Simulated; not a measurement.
Start from CaTiO$_{3}$ in the cubic perovskite structure (space group Pm-3m, No. 221; a = 3.852 Å; a model cell). Axes: x, y, z lie along the cube axes.

The values are results of Kohn–Sham DFT with the r2SCAN functional, run with PAW and 500 eV plane waves, no spin-orbit coupling, not measurements.

Base values:

- Pressure: 0.00 GPa
- Band gap: 2.33 eV
- Shortest interatomic distance: 192.6 pm

It is then changed as follows: the symmetric strain tensor [-0.0040 0.0053 -0.0030; 0.0053 -0.0079 0.0000; -0.0030 0.0000 0.0031]; the atoms relax in the strained cell.

### Question
What does the calculation give for the pressure, band gap and shortest interatomic distance after the change?

### Answer
The pressure (mean of the normal stresses, compression positive) goes from zero to 1.79 GPa; the band gap falls by 0.025 eV to 2.30 eV; the shortest interatomic distance drops by 1.5 pm to 191.1 pm.

Whether these cells are dynamically stable was not tested. The final runs are not spin-polarised. Many cubic perovskites are stable only at high temperature; tilts and polar distortions were not tested.
